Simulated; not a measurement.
# NiSb: response to strain

Take NiSb in the NiAs type structure (space group P6_3/mmc, No. 194; a = 3.981 Å, c = 5.153 Å; not spin-polarised; relaxed with 0.1 eV smearing) as the base. Axes: x lies along a and z along c of the hexagonal cell.

Strains are applied to the cell and any free atomic positions relax; under biaxial strain the out-of-plane vector relaxes too.

The values are results of PBE, PAW, 420 eV (spin-orbit coupling left out), not measurements.

Notes on the quantities. pressure: mean of the normal stresses, compression positive.

```tsv
case	shortest interatomic distance	pressure
base	2.576 Å	0.0 GPa
biaxial strain −4.25 %, plane normal [001], relaxed out of plane	…	…
biaxial strain −2.97 %, plane normal [001], relaxed out of plane	2.594 Å	4.1 GPa
biaxial strain +4.36 %, plane normal [001], relaxed out of plane	2.495 Å	-4.9 GPa
isotropic strain −0.60 %	2.561 Å	2.1 GPa
isotropic strain +2.24 %	2.634 Å	-6.3 GPa
uniaxial strain ε_zz = +4.45 %	2.663 Å	-4.2 GPa
```

Fill in the withheld entries from the trend.


- biaxial strain −4.25 %, plane normal [001], relaxed out of plane, shortest interatomic distance: 2.579 Å
- biaxial strain −4.25 %, plane normal [001], relaxed out of plane, pressure: 6.0 GPa

Whether these cells are dynamically stable was not tested. Starting moments died away, wholly or in part, for the base; another magnetic solution may exist. The final runs are not spin-polarised.
